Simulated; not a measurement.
**La on a Al site (surface) in a 2x2 cell of the 1x1 (0001) surface of corundum (cut with top plane Al)**

Host crystal: corundum, with a band gap (PBE, scalar-relativistic without spin-orbit coupling).

These are PBE (plane waves to 420 eV, PAW) values and carry that method's errors.

Model: 80-atom slab, 6.7 Å thick at the start (thin: gaps and levels are the slab's own), 3x3x1 mesh, Fermi-Dirac 0.01 eV, dipole correction, 16 atoms held, the rest relaxed; start symmetry kept, larger cells not searched; no spin, no spin-orbit, no U.

```yaml
formation energy against fcc Al, fcc La: -1.18 eV
gap_of_the_slab_on_its_k_mesh: 3.94 eV
highest_filled_level_below_the_top_vacuum_level: 5.01 eV
change_of_the_step_from_the_bottom_to_the_top_vacuum_level_against_the_clean_slab: -1.38 eV
energy_released_by_relaxation: 12.91 eV
largest_move_of_a_host_atom: 1.16 Å
caution: the host itself rearranges in this cell, so the energy holds part of a reconstruction
```
